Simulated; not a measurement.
## Worked sum: energy of one form of LiH over another

Consider the energy of one form of LiH over another. The value is E(A) − E(B), in meV per atom.

A: LiH (wurtzite, P6₃mc), 4 atoms in the cell; this is a structure built by hand that this text hasn't matched to a measured one.
```yaml
crystal:
  lattice:
    - [3.13581, 0.00000, 0.00000]
    - [-1.56791, 2.71569, 0.00000]
    - [0.00000, 0.00000, 4.53330]
  atoms:
    - { symbol: Li, position: [0.33333, 0.66667, 0.02054] }
    - { symbol: H, position: [0.66667, 0.33333, 0.10446] }
    - { symbol: Li, position: [0.66667, 0.33333, 0.52054] }
    - { symbol: H, position: [0.33333, 0.66667, 0.60446] }
```

B: LiH (zinc blende, F-43m), 2 atoms in the cell; this is a structure built by hand that this text hasn't matched to a measured one.
```
LiH
1.0
    0.00000     2.14363     2.14363
    2.14363     0.00000     2.14363
    2.14363     2.14363     0.00000
Li H
1 1
Direct
  0.00000   0.00000   0.00000
  0.25000   0.25000   0.25000
```

The program with PAW potentials; structures come from PBE relaxations, nuclei static, no net charge. The program runs with its default PAW set. Other levels take these structures. The lattices are those relaxed with PBE, so at other levels the solids can be strained, which adds to the spread. A dispersion term (D3(BJ), or D4 for r2SCAN) was computed beside these levels and is taken off wherever the name lacks it.

Total energies of the cells in eV, at zero smearing width. They compare only within one column; the weights balance every element.

```csv
cell,atoms,weight,r2SCAN,PBE+D3(BJ)
A: LiH (wurtzite),4,+1,-443.91173,-443.22487
B: LiH (zinc blende),2,−2,-221.91523,-221.56804
```

r2SCAN: (-443.91173) − 2 × (-221.91523) = -0.081 eV; dividing by 4 atoms gives -20 meV/atom.

PBE+D3(BJ): (-443.22487) − 2 × (-221.56804) = -0.089 eV; dividing by 4 atoms gives -22 meV/atom.

What follows from the r2SCAN value: Against the thermal energy at 300 K, k_BT = 25.9 meV, the difference of 20.3 meV per atom is 0.78 k_BT. To turn the order at 1000 K, where k_BT = 86.2 meV, the higher one would need 0.24 k_B per atom more entropy.
